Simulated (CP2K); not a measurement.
A user runs CP2K on TiPbO3 (Pm-3m, 5 atoms in the cell) and asks whether the run is sound. The aim is a self-consistent single point with DFT PBE, GPW, DZVP-MOLOPT-SR-GTH basis, GTH-PBE potentials (GTH_POTENTIALS).

Input as run:

```
&GLOBAL
  PROJECT calc
  RUN_TYPE ENERGY_FORCE
  PRINT_LEVEL LOW
&END GLOBAL
&FORCE_EVAL
  METHOD Quickstep
  STRESS_TENSOR ANALYTICAL
  &DFT
    BASIS_SET_FILE_NAME BASIS_MOLOPT
    POTENTIAL_FILE_NAME GTH_POTENTIALS
    &QS
      METHOD GPW
      EPS_DEFAULT 1E-11
    &END QS
    &MGRID
      CUTOFF 60
      REL_CUTOFF 50
      NGRIDS 5
    &END MGRID
    &SCF
      SCF_GUESS ATOMIC
      EPS_SCF 1E-7
      MAX_SCF 100
      ADDED_MOS 7
      &DIAGONALIZATION
        ALGORITHM STANDARD
      &END DIAGONALIZATION
      &MIXING
        METHOD BROYDEN_MIXING
        ALPHA 0.2
        NBUFFER 8
      &END MIXING
      &SMEAR ON
        METHOD GAUSSIAN
        SIGMA [eV] 0.02
      &END SMEAR
    &END SCF
    &KPOINTS
      SCHEME MONKHORST-PACK 6 6 6
      GAMMA_CENTERED T
    &END KPOINTS
    &XC
      &XC_FUNCTIONAL PBE
      &END XC_FUNCTIONAL
    &END XC
    &PRINT
      &MO
        EIGENVALUES T
        OCCUPATION_NUMBERS T
        NDIGITS 8
        FILENAME mo
        &EACH
          QS_SCF 0
        &END EACH
        ADD_LAST NUMERIC
      &END MO
      &MULLIKEN OFF
      &END MULLIKEN
    &END PRINT
  &END DFT
  &SUBSYS
    &CELL
      A 3.96905000 0.00000000 0.00000000
      B 0.00000000 3.96905000 0.00000000
      C 0.00000000 0.00000000 3.96905000
      PERIODIC XYZ
    &END CELL
    &COORD
      Ti       1.98452500     1.98452500     1.98452500
      Pb       0.00000000     0.00000000     0.00000000
      O        1.98452500     0.00000000     1.98452500
      O        0.00000000     1.98452500     1.98452500
      O        1.98452500     1.98452500     0.00000000
    &END COORD
    &KIND Ti
      BASIS_SET DZVP-MOLOPT-SR-GTH-q12
      POTENTIAL GTH-PBE-q12
    &END KIND
    &KIND Pb
      BASIS_SET DZVP-MOLOPT-SR-GTH-q4
      POTENTIAL GTH-PBE-q4
    &END KIND
    &KIND O
      BASIS_SET DZVP-MOLOPT-SR-GTH-q6
      POTENTIAL GTH-PBE-q6
    &END KIND
  &END SUBSYS
  &PRINT
    &FORCES ON
    &END FORCES
    &STRESS_TENSOR ON
    &END STRESS_TENSOR
  &END PRINT
&END FORCE_EVAL
```

The program printed (abridged):

```
 GLOBAL| Method name                                                        CP2K
 GLOBAL| Project name                                                       calc
 GLOBAL| Run type                                                   ENERGY_FORCE

 TOTAL NUMBERS AND MAXIMUM NUMBERS

   [... lines left out ...]
                        eps_eigval:                                     1.00E-05
                        level_shift [a.u.]:                             0.000000
                        added MOs                                         7    0
                        Mixing method:                            BROYDEN_MIXING
                                                charge density mixing in g-space
                        Smear method:                                   GAUSSIAN
                        Smearing width (sigma) [a.u.]:                  7.35E-04
                        Accuracy threshold:                             1.00E-10
                        No outer SCF

 Extrapolation method: initial_guess

 Number of electrons:                                                         34
 Number of occupied orbitals:                                                 17
 Number of molecular orbitals:                                                24

 Number of orbital functions:                                                 78
 Number of independent orbital functions:                                     78
 SCF WAVEFUNCTION OPTIMIZATION

  Step     Update method      Time    Convergence         Total energy    Change
     1 NoMix/Diag. 0.20E+00      -     1.91815028      -107.3917486048 -1.07E+02
     2 Broy./Diag. 0.20E+00      -     0.23323520      -105.5312225629  1.86E+00
     3 Broy./Diag. 0.20E+00      -     0.12490588      -106.1706801922 -6.39E-01
     4 Broy./Diag. 0.20E+00      -     0.08616643      -107.2411389495 -1.07E+00
     5 Broy./Diag. 0.20E+00      -     0.04097225      -107.5816296240 -3.40E-01
     6 Broy./Diag. 0.20E+00      -     0.02334690      -107.4683684759  1.13E-01
   [... 4 lines left out ...]
    11 Broy./Diag. 0.20E+00      -     0.00001716      -107.3758395845  6.95E-05
    12 Broy./Diag. 0.20E+00      -     0.00000454      -107.3758602713 -2.07E-05
    13 Broy./Diag. 0.20E+00      -     0.00000081      -107.3758492736  1.10E-05
    14 Broy./Diag. 0.20E+00      -     0.00000004      -107.3758513712 -2.10E-06
  *** SCF run converged in    14 steps ***

  Overlap energy of the core charge distribution:               0.00000000000009
  Self energy of the core charge distribution:               -238.78703895921453
  Core Hamiltonian energy:                                     63.20177136961615
  Hartree energy:                                              87.05506401943735
  Exchange-correlation energy:                                -18.84564780092565
  Smearing free energy correction:                             -0.00000000008149
  Fermi energy:                                                 0.23732668337780

  Total energy:                                              -107.37585137116807
  Total energy (extrapolated to sigma->0):                   -107.37585137112733

   [... lines left out ...]
 STRESS|                        x                   y                   z
 STRESS|      x       -6.01155863889E+06  -4.59678563407E+02  -4.59678555915E+02
 STRESS|      y       -4.59678563407E+02  -6.01155863889E+06  -4.59678555916E+02
 STRESS|      z       -4.59678555915E+02  -4.59678555916E+02  -6.01155832248E+06
 STRESS| 1/3 Trace                                            -6.01155853342E+06
```

Question: Is anything amiss in this input, and did it matter?

Answer: The run is not sound. The fault is a real-space grid far too coarse for the electron density. In GPW, CUTOFF sets this grid and leaves the Gaussian orbital basis as it is. At 60 Ry the grid cannot represent the sharp density near the nuclei, and the energy, the stress and the gap go wrong. The forces vanish by symmetry here, so they give no warning. To fix it, raise the grid cutoff and check convergence. The run converged in 14 iterations without an error; against the sound input the free energy rises by 14.7 eV/atom, the pressure goes from 0.12 to -601.2 GPa and the gap on the mesh goes from 1.624 to 0.137 eV.

The sound input it was made from differs as follows (other fixes are possible):
```diff
-      CUTOFF 60
+      CUTOFF 600
```

With that input, the run converged in 16 iterations: free energy E − TS -2995.2967 eV; top of the valence band (on the code's own zero) 6.25 eV; gap on the k-point mesh 1.62 eV; pressure 0.12 GPa (DFT PBE, GPW, DZVP-MOLOPT-SR-GTH basis, GTH-PBE potentials (GTH_POTENTIALS)).

On the sound input: the starting cell comes from a database of computed structures (which also holds hypothetical and non-ambient phases and stackings), without a prior relaxation at this level. Spin-orbit coupling is off. Values carry the incompleteness of an atom-centred basis.
